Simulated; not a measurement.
**BeTe, alloy series**

Consider BeTe in the zinc blende structure (space group F-43m, No. 216; a = 5.6637 Å).

The other end (x = 1) is BeSb in the zinc blende structure (space group F-43m, No. 216; a hypothetical phase, not in the database extracts checked): 22.29 Å³/atom, gap zero; this end may not be an ambient phase.

Sb replaces a fraction x of Te; each row is one arrangement (x, atoms in the cell, starting space group or random), fully relaxed.

All numbers come from plane-wave PAW DFT at the PBE level (unnamed code 420 eV), without spin-orbit coupling.

Notes on the quantities. mixing energy: to 0.01 eV only: unlike meshes or grids; against an end that may be hypothetical; deviation of the volume from the linear: Vegard-type) interpolation.

```tsv
case	shortest interatomic distance	mixing energy	deviation of the volume from the linear
base	245.2 pm	–	–
x(Sb) = 0.25, 8 atoms, Cm	242.1 pm	+0.02 eV/atom	-0.2 %
x(Sb) = 0.25, 8 atoms, P-4m2	(withheld)	+0.01 eV/atom	-0.1 %
x(Sb) = 0.25, 8 atoms, Amm2	243.2 pm	+0.02 eV/atom	-0.1 %
x(Sb) = 0.5, 8 atoms, P-4m2	240.2 pm	+0.01 eV/atom	-0.4 %
x(Sb) = 0.5, 8 atoms, R3m	238.5 pm	+0.01 eV/atom	-0.1 %
x(Sb) = 0.5, 4 atoms, P-4m2	240.6 pm	0.00 eV/atom	-0.6 %
x(Sb) = 0.667, 6 atoms, Imm2	238.6 pm	+0.01 eV/atom	-1.3 %
```

**Question.** Fill in the withheld entries from the trend.

**Answer.** 
- x(Sb) = 0.25, 8 atoms, P-4m2, shortest interatomic distance: 242.0 pm

Each cell is one ordered arrangement of few atoms, which overstates ordering effects compared with a random alloy. With Te present, leaving out spin-orbit coupling can change the band edges. Stability against distortions was not tested. The final runs are not spin-polarised. An odd electron count without spin: Be4SbTe3, BeSb and Be2SbTe. Under x(Sb) = 0.667, 6 atoms, Imm2 the cell changed shape so far that it is another structure.
